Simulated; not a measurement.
Output of an unnamed-code run (abridged):

```
WARN dft: RAYON_NUM_THREADS=1 ignored (pool sized by the plan → 1); use --threads N
Pseudopotentials: kind: paw
Pseudopotential: Sn, paw, valence charge 14
Pseudopotential: O, paw, valence charge 6
Crystal: 6 atoms, lattice volume = 71.029 Å³
Basis set: ecut = 420 eV, 1411 PW (Γ), exchange–correlation on 64×64×48 points (8 copies of the dense FFT grid, shifted against one another)
Bands: 32, of which v1, the nominal top of the filled ones, is band 26 counted from 1 (25 counted from 0)
Symmetry: 4 space group operations
Space group: Cmm2 (ITA 35), of the structure as read, at distance tolerance 4.1e-5 Å
k-points: 45 of 200 (time reversal used)
Initial density: superposition of atomic densities (neutral atoms: chi_scale 0, normalization atom), corrected by the library's trained network
Initial wavefunctions: pseudopotential atomic-orbital guess
Eigensolver: davidson
Functional: x = pbe(κ = 0.804, μ = 0.2195149727645171), c = pbe(β = 0.06672455060314922)
SCF iter   1: F=—  HF=-14317.773287 eV  |F-HF|=—  |Δ(HF+E_count)|=         —  Δρ=1.10e-3  dr2=2.58e-4  ethr=1.77e-3  ⟨swp⟩=6.3  Hψ=6386  notcnv=0
all-band conjugate gradients solve this SCF's bands
preconditioner: auto → Resta (q_TF=auto, 2.590 Å⁻¹)
SCF iter   2: F=—  HF=-14317.774895 eV  |F-HF|=—  |Δ(HF+E_count)|=   1.61e-3  Δρ=5.97e-4  dr2=7.76e-5  ethr=4.97e-7  ⟨swp⟩=2.9  Hψ=3367  notcnv=0  defer=65
SCF iter   3: F=—  HF=-14317.775158 eV  |F-HF|=—  |Δ(HF+E_count)|=   2.63e-4  Δρ=1.86e-4  dr2=1.89e-5  ethr=1.49e-7  ⟨swp⟩=2.6  Hψ=2518  notcnv=0  defer=65
SCF iter   4: F=—  HF=-14317.775164 eV  |F-HF|=—  |Δ(HF+E_count)|=   5.90e-6  Δρ=4.94e-5  dr2=8.21e-7  ethr=3.63e-8  ⟨swp⟩=2.0  Hψ=1918  notcnv=0  defer=65
SCF iter   5: F=—  HF=-14317.775165 eV  |F-HF|=—  |Δ(HF+E_count)|=   9.07e-7  Δρ=1.98e-5  dr2=1.43e-7  ethr=1.58e-9  ⟨swp⟩=2.0  Hψ=2428  notcnv=0  defer=65
SCF iter   6: F=-14317.775165 eV  HF=-14317.775165 eV  |F-HF|=7.46e-9  |Δ(HF+E_count)|=   3.31e-7  Δρ=7.46e-6  dr2=2.92e-8  ethr=1.92e-10  ⟨swp⟩=8.7  Hψ=6172  notcnv=0
SCF 1 converged in 6 iterations: F = -14317.775165 eV  dr2 = 2.92e-8
SCF converged after 6 iterations
Free energy (F): -14317.775165 eV
Harris-Foulkes:  -14317.775165 eV  (|F-HF|=7.46e-9)
Internal energy: -14317.775165 eV  (E = F + TS)
E sigma→0 (E₀):  -14317.775165 eV
Fermi energy:    10.311313 eV
--- Per-component energies (eV) ---
  E_band       = -109.056650
  E_kinetic    = 1086.387853
  E_local      = -2847.617887  (includes V_loc(G=0)·N_el)
  E_nonlocal   = 135.070180
  E_hartree    = 1486.927191
  E_xc         = -1055.217869
  E_vxc        = -564.428465  (∫ρ·V_xc dr)
  E_paw        = -8930.731842  (= ΣΔE_a)
  E_vpaw       = -892.333670  (= ΣTr[D̂ρ^β])
  E_aug_tail   = 0.010025  (compensation charges beyond the density's cutoff)
  E_ewald      = -4192.602816
  E_smearing   = -0.000000  (= −TS)
  E_closure    = 0.000000  (closes the sum)
  Σ components = -14317.775165   (vs F -14317.775165, Δ=0.00e0)
--- Forces (eV/Å), atoms counted from 1 ---
  atom   1  Sn    -0.00000000     0.00000000    -1.12615568
  atom   2  Sn    -0.00000000    -0.00000000     0.01137820
  atom   3  O     -0.20614182    -0.20614182     0.01128347
  atom   4  O     -0.24750173     0.24750173     0.54610340
  atom   5  O      0.24750173    -0.24750173     0.54610340
  atom   6  O      0.20614182     0.20614182     0.01128347
  max |Σ_I F_I| component: 3.73e-6 eV/Å
--- Stress (GPa, compression-positive) ---
       11.791806      -0.213932      -0.000000
       -0.213932      11.791806      -0.000000
       -0.000000      -0.000000      15.191594
  P = ⅓ Tr σ = 12.9251 GPa (129.251 kbar)
  The stress holds the Pulay correction. Without it, at fixed plane waves, as pw.x and ABINIT print it: P = 12.0735 GPa
--- Band table (eV; the first three rows and the last of 45) ---
  k-point 0: bands = ["-11.4976", "-10.7099", "-10.4076", "-10.4075", "-10.3881", "-10.2988", "-10.2548", "-10.1628", "-10.1318", "-10.1315", "-9.3340", "-7.4841", "-7.4725", "-5.6395", "1.5191", "5.5575", "5.5598", "5.6537", "6.5029", "7.5727", [...]
  k-point 1: bands = ["-11.4204", "-10.6096", "-10.5661", "-10.5487", "-10.3786", "-10.3144", "-10.2483", "-10.1633", "-10.1528", "-10.1528", "-9.2573", "-7.2247", "-7.2157", "-5.7608", "1.5004", "5.5308", "5.7044", "5.7071", "6.5941", "6.6060", [...]
  k-point 2: bands = ["-11.2171", "-10.8854", "-10.8713", "-10.4460", "-10.3129", "-10.2991", "-10.2310", "-10.1937", "-10.1936", "-10.1660", "-8.9783", "-6.6599", "-6.6550", "-6.1423", "1.5102", "4.9881", "5.3732", "6.0502", "6.0544", "6.8038", [...]
  k-point 44: bands = ["-11.3328", "-11.2435", "-10.7363", "-10.6012", "-10.2521", "-10.2507", "-10.1820", "-10.1804", "-10.1332", "-10.1300", "-7.6217", "-7.4171", "-5.9945", "-5.8868", "1.6560", "1.8409", "4.6403", "4.6455", "5.9046", "7.1056", [...]
```

The structure:

```xyz
6
Lattice="4.7258 0.0000 0.0000 0.0000 4.7258 0.0000 0.0000 0.0000 3.1804" Properties=species:S:1:pos:R:3 pbc="T T T"
Sn     0.0000     0.0000     0.0500
Sn     2.3629     2.3629     1.5902
O      1.4508     1.4508     0.0000
O      3.8137     0.9121     1.5902
O      0.9121     3.8137     1.5902
O      3.2750     3.2750     0.0000
```

Reconstruct the input of this run.

Other spellings and defaults could give the same log, and not every line can be read from it. The input that was run (DFT, PBE, plane waves, default PAW files):

Unnamed-code input:
```yaml
crystal:
  lattice:
    - [4.72578000, 0.00000000, 0.00000000]
    - [0.00000000, 4.72578000, 0.00000000]
    - [0.00000000, 0.00000000, 3.18043000]
  atoms:
    - { symbol: Sn, position: [0.00000000, 0.00000000, 0.01572100] }
    - { symbol: Sn, position: [0.50000000, 0.50000000, 0.50000000] }
    - { symbol: O, position: [0.30700000, 0.30700000, 0.00000000] }
    - { symbol: O, position: [0.80700000, 0.19300000, 0.50000000] }
    - { symbol: O, position: [0.19300000, 0.80700000, 0.50000000] }
    - { symbol: O, position: [0.69300000, 0.69300000, 0.00000000] }
basis:
  ecutwfc: 420.0
kpoints:
  mp_grid:
    grid: [5, 5, 8]
hamiltonian:
  xc: pbe
  pseudopotentials:
    kind: paw
scf:
  occupations:
    method: fermi_dirac
    width: 0.01
output:
  forces: true
  eigenvalues: true
  stress: true
```

The starting cell has typed, rounded lattice constants, without a prior relaxation at this level. Its lattice was rescaled by up to half a per cent. One atom was moved a little off its site on purpose. With a pressure of about 13 GPa the cell is away from its equilibrium volume at this level. Forces in this geometry exceed 1 eV/Å. The unnamed code's pressure includes its estimate of the finite-basis (Pulay) stress. Without the estimate this run gives 12.07 GPa.

The unnamed code is an electronic-structure program.
